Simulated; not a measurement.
Consider BaTiO₃ in the cubic perovskite structure (space group Pm-3m, No. 221; a = 4.019 Å). Axes: x, y, z lie along the cube axes.

The change: tensile biaxial strain of 1.00 % in the plane normal to [111], as in epitaxy on a mismatched substrate; the out-of-plane cell vector and the atoms relax.

All numbers come from PBE, PAW, 420 eV (spin-orbit coupling left out).

Task: Give the band edges at the high-symmetry points of the new zone, measured from its valence-band maximum.

Result: 
| point | valence edge (eV) | conduction edge (eV) |
|---|---|---|
| Γ | -0.10 | 1.70 |
| L | -0.65 | 1.85 |
| T | 0.00 | 4.00 |
| P₀ | 0.00 | 4.00 |
| P₂ | 0.00 | 4.00 |
| F | -0.07 | 3.38 |

The gap is 1.70 eV, indirect, T → Γ.

No phonon test of stability was made. The final runs are not spin-polarised. Many cubic perovskites are stable only at high temperature; tilts and polar distortions were not tested. This is not the structure that BaTiO3 has at room temperature and ambient pressure. Labels are those of the standard path for the cell's own space group.
